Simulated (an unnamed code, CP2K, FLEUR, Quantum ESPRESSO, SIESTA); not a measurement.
## One structure in several programs: La₂PBr₂ (P-3m1, 5 atoms in the cell)

Self-consistent single point.

```xyz
5
Lattice="4.2695 0.0000 0.0000 -2.1348 3.6975 0.0000 0.0000 0.0000 10.2033" Properties=species:S:1:pos:R:3 pbc="T T T"
La     0.0000     2.4650     8.5641
La     2.1348     1.2325     1.6393
P      0.0000     0.0000     0.0000
Br     2.1348     1.2325     6.6975
Br     0.0000     2.4650     3.5059
```

All programs got the same cell, k-point mesh and kind of occupations (in the unnamed code's words: kpoints.mp_grid.grid = 7 7 3; scf.occupations.method = gaussian; scf.occupations.width = 0.136 eV); potentials, basis and cutoffs are each program's usual ones.

```json
[
 {"code": "SIESTA", "model": "GGA PBEsol, numerical atomic orbitals TZP, PseudoDojo PBEsol standard norm-conserving potentials (rewritten from UPF to PSML)", "pressure (GPa)": "-1.15", "largest force (eV/Å)": "0.091", "k-points": "74", "cutoff": "grid 350 Ry"},
 {"code": "CP2K", "model": "PBEsol, GPW, DZVP-MOLOPT-SR-GTH basis, GTH-PBE potentials (GTH_POTENTIALS)", "pressure (GPa)": "-1.14", "largest force (eV/Å)": "0.103", "k-points": "74", "cutoff": "grid 500 Ry"},
 {"code": "unnamed code", "model": "PBEsol, PAW files made with PBE", "pressure (GPa)": "-1.93", "largest force (eV/Å)": "0.238", "k-points": "20", "cutoff": "default"},
 {"code": "Quantum ESPRESSO", "model": "PBEsol, GBRV 1.5 ultrasoft (PBESOL) pseudopotentials", "pressure (GPa)": "-1.91", "largest force (eV/Å)": "0.228", "k-points": "20", "cutoff": "40 Ry"},
 {"code": "FLEUR", "model": "PBEsol, all-electron FLAPW (FLEUR), scalar-relativistic valence", "pressure (GPa)": "–", "largest force (eV/Å)": "0.208", "k-points": "20", "cutoff": "Kmax 3.9 1/bohr"}
]
```

Size of the force on each atom (eV/Å):

```csv
code,La1,La2,P3,Br4,Br5
SIESTA,0.091,0.091,0.000,0.027,0.027
CP2K,0.103,0.103,0.000,0.070,0.070
unnamed code,0.071,0.071,0.000,0.238,0.238
Quantum ESPRESSO,0.083,0.083,0.000,0.228,0.228
FLEUR,0.090,0.090,0.000,0.208,0.208
```

A dash marks a value that a program does not give, or that is left out as unsure.

The spread over the programs that give each value: pressure within 0.79 GPa; largest force within 0.147 eV/Å.

The starting cell comes from a database of computed structures (which also holds hypothetical and non-ambient phases and stackings), without a prior relaxation at this level.

**Question.** Why do the programs differ, and what cannot be compared?

**Answer.** Differences of this kind can come from the potentials, where these differ, and from what each basis and cutoff leave unconverged. The zero of total energies and Fermi levels follows the potentials and each program's conventions, so they are not compared here. SIESTA and CP2K use small atom-centred bases, whose incompleteness enters pressures, forces and empty levels differently from a plane-wave cutoff. FLEUR treats all electrons, but the usual bases taken here (sphere radii, linearisation, local orbitals, empty states) were not tested for convergence, so the values are no reference for the others. The unnamed code's pressure is given at a fixed set of plane waves, as the other plane-wave codes print theirs. The programs reduce the same mesh by symmetry to different extents, which changes the work and not the result.

Left out of this page: ABINIT (stopped by limits of time or memory); Elk (not drawn, or without a comparable value).

The unnamed code is a first-principles code.

Keys are those of the unnamed code.
